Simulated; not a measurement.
## YB2C2, response to strain

Consider YB2C2 (space group P4_2/mmc, No. 131; a cell from a computed database, its experimental status unchecked).

```xyz
10
Lattice="3.7806 0.0000 0.0000 0.0000 3.7806 0.0000 0.0000 0.0000 7.0684" Properties=species:S:1:pos:R:3 pbc="T T T"
Y      0.0000     0.0000     5.3013
Y      0.0000     0.0000     1.7671
B      0.8158     1.8903     0.0000
B      2.9648     1.8903     0.0000
B      1.8903     0.8158     3.5342
B      1.8903     2.9648     3.5342
C      1.8903     0.7083     0.0000
C      1.8903     3.0723     0.0000
C      3.0723     1.8903     3.5342
C      0.7083     1.8903     3.5342
```

Cartesian axes are those of the cell as printed.

Strains are applied to the cell and any free atomic positions relax; under biaxial strain the out-of-plane vector relaxes too.

Level of theory: PBEsol, scalar-relativistic without spin-orbit coupling.

Notes on the quantities. pressure: mean of the normal stresses, compression positive.

| change | pressure | shortest interatomic distance | space group |
|---|---|---|---|
| base | 0.0 GPa | 1.417 Å | P4_2/mmc (No. 131) |
| biaxial strain −0.28 %, plane normal [001], relaxed out of plane | 1.4 GPa | ? | P4_2/mmc (No. 131) |
| uniaxial strain ε_xx = −2.13 % | ? | 1.396 Å | Pmmm (No. 47) |
| uniaxial strain ε_zz = +2.62 % | ? | 1.416 Å | P4_2/mmc (No. 131) |

**Question.** Fill in the withheld entries from the trend.

**Answer.** 
- biaxial strain −0.28 %, plane normal [001], relaxed out of plane, shortest interatomic distance: 1.413 Å
- uniaxial strain ε_xx = −2.13 %, pressure: 5.8 GPa
- uniaxial strain ε_zz = +2.62 %, pressure: -2.4 GPa

Without a gap, meshes like the base's 12×12×7 leave anisotropic stresses uncertain by several tenths of a GPa, and small strain energies with them. Stability against distortions was not tested. All final runs are without spin polarisation.
